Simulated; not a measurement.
Input and output of a self-consistent single point for SrAlGeH (P3m1, 4 atoms in the cell) (unnamed code).

Method: PBEsol with spin-orbit coupling, PAW files made with PBE (plane waves; the unnamed code).

```
SrAlGeH
1.0
    4.26579     0.00000     0.00000
   -2.13289     3.69428     0.00000
    0.00000     0.00000     4.96727
Sr Al Ge H
1 1 1 1
Direct
  0.33333   0.66667   0.00460
  0.00000   0.00000   0.45805
  0.66667   0.33333   0.56130
  0.00000   0.00000   0.10525
```

Reference input (self-consistent single point, DFT, PBEsol, plane waves, PAW files made with PBE): kpoints.mp_grid.grid = 5 5 4; hamiltonian.xc = pbesol; hamiltonian.pseudopotentials = {kind: paw} (the program's default PAW files); scf.occupations.method = fermi_dirac; scf.occupations.width = 0.01 eV. This run's input differs from it in these lines:

Unnamed-code input:
```diff
@@ -15,3 +15,6 @@
   xc: pbesol
-  pseudopotentials: { paw: { folder: ./paw }, kind: paw }
+  pseudopotentials: { paw: { folder: ./paw }, kind: paw_fr }
+magnetization:
+  noncollinear: true
+  spin_orbit: true
 scf:
```

Output (repeated stretches shortened):

```
SCF iter   1: F=—  HF=-8289.479349 eV  |F-HF|=—  |Δ(HF+E_count)|=         —  Δρ=4.64e-2  dr2=2.11e0  dr2_m=0.00e0 (ungated)  ethr=3.10e-3  |M|=0.00e0 ∫|m|=0.00e0 μB  |m|>n=0.0e0 m-floor=0.0e0 τ_xc=0.0e0  β_m=0.30  ⟨swp⟩=9.9  Hψ=3923  notcnv=0
all-band conjugate gradients solve this SCF's bands
preconditioner: auto → Resta (q_TF=auto, 2.299 Å⁻¹)
   [... lines left out ...]
SCF iter   7: F=—  HF=-8288.729820 eV  |F-HF|=—  |Δ(HF+E_count)|=   1.71e-6  Δρ=2.06e-5  dr2=4.48e-7  dr2_m=0.00e0 (ungated)  ethr=1.64e-8  |M|=0.00e0 ∫|m|=0.00e0 μB  |m|>n=0.0e0 m-floor=0.0e0 τ_xc=0.0e0  β_m=0.94  ⟨swp⟩=2.0  Hψ=1008  notcnv=0  defer=50
SCF iter   8: F=-8288.729820 eV  HF=-8288.729820 eV  |F-HF|=1.94e-9  |Δ(HF+E_count)|=   9.45e-8  Δρ=3.43e-6  dr2=1.23e-8  dr2_m=0.00e0 (ungated)  ethr=3.57e-10  |M|=0.00e0 ∫|m|=0.00e0 μB  |m|>n=0.0e0 m-floor=0.0e0 τ_xc=0.0e0  ⟨swp⟩=15.0  Hψ=3418  notcnv=0
SCF 1 converged in 8 iterations: F = -8288.729820 eV  dr2 = 1.23e-8
Magnetization: |M| = 0.0000 μB,  M = (+0.0000, +0.0000, +0.0000) μB
Absolute magnetization: 0.0000 μB (∫|m|)
  site 0: m = (+0.0000, +0.0000, +0.0000) μB, |m| = 0.0000 μB  (R = 1.04 Å)
  site 1: m = (+0.0000, +0.0000, +0.0000) μB, |m| = 0.0000 μB  (R = 0.72 Å)
  site 2: m = (+0.0000, +0.0000, +0.0000) μB, |m| = 0.0000 μB  (R = 1.04 Å)
  site 3: m = (+0.0000, +0.0000, +0.0000) μB, |m| = 0.0000 μB  (R = 0.72 Å)
Free energy (F): -8288.729820 eV
Internal energy: -8288.729820 eV  (E = F + TS)
E sigma→0 (E₀):  -8288.729820 eV
Fermi energy:    7.765342 eV
--- Forces (eV/Å), atoms counted from 1 ---
  atom   1  Sr    -0.00000000    -0.00000000    -0.05699382
  atom   2  Al     0.00000000     0.00000000     0.08236775
  atom   3  Ge     0.00000000    -0.00000000    -0.00344385
  atom   4  H     -0.00000000    -0.00000000    -0.02189702
--- Stress (GPa, compression-positive) ---
       -1.884453       0.000000      -0.000000
        0.000000      -1.884453       0.000000
       -0.000000       0.000000      -2.058968
  P = ⅓ Tr σ = -1.9426 GPa (-19.426 kbar)
  The stress holds the Pulay correction. Without it, at fixed plane waves, as pw.x and ABINIT print it: P = -1.9772 GPa
```

The run converged in 8 iterations. Against the reference run the pressure hardly changes (-1.93 to -1.94 GPa), the largest force moves little (0.081 to 0.082 eV/Å) and the gap on the mesh goes from 0.710 to 0.691 eV.

The starting cell comes from a database of computed structures (which also holds hypothetical and non-ambient phases and stackings), without a prior relaxation at this level. The unnamed code's pressure includes its estimate of the finite-basis (Pulay) stress.
